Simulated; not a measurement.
BeS under load (space group I-4m2), r2SCAN with spin-orbit coupling, rigid bands run with an electronic-structure code. Condition of this run: uniaxial stress zz = -1 GPa (compression positive) (the target of the relaxation). Band gap 3.52 eV, N_c = 1.41e19 cm⁻³ and N_v = 2.79e19 cm⁻³ at 300 K, conductivity masses along y (a = (0.00, 2.43, 2.45) Å; b = (2.43, 0.00, 2.45) Å; c = (2.43, 2.43, 0.00) Å) of 0.426 mₑ (electrons) and 0.762 mₑ (holes). Take k_BT = 0.02585 eV.

Q: A film of it is 3 nm thick, with its normal along the direction named. Estimate the confinement energies in an infinite well.

A: ħ²π²/(2m t²) = 0.376 eV·nm²/(m/mₑ × t²) gives 98.1 meV for electrons and 54.8 meV for holes, so the gap would widen to about 3.67 eV. Finite barriers and nonparabolic bands lower this, and with several valleys or bands the heaviest mass along the normal sets the lowest level, not this average.

Q: What thermal injection velocity √(2k_BT/πm) limits a ballistic channel along the direction named?

A: 8.24e6 cm/s for electrons and 6.16e6 cm/s for holes, a ratio of √(m_h/m_e) = 1.34, for dilute carriers.

Q: Find the intrinsic carrier density and the intrinsic Fermi level.

A: n_i = √(N_c N_v) exp(−E_g/2k_BT) = 1.98e19 × exp(−68.08) = 5.4e-11 cm⁻³. The level lies (k_BT/2) ln(N_v/N_c) = 9 meV from mid-gap (positive towards the conduction band). Each 0.1 eV added to the gap lowers n_i by a factor of 6.9.

Rigid bands with the computed gap; masses take one relaxation time for all states.
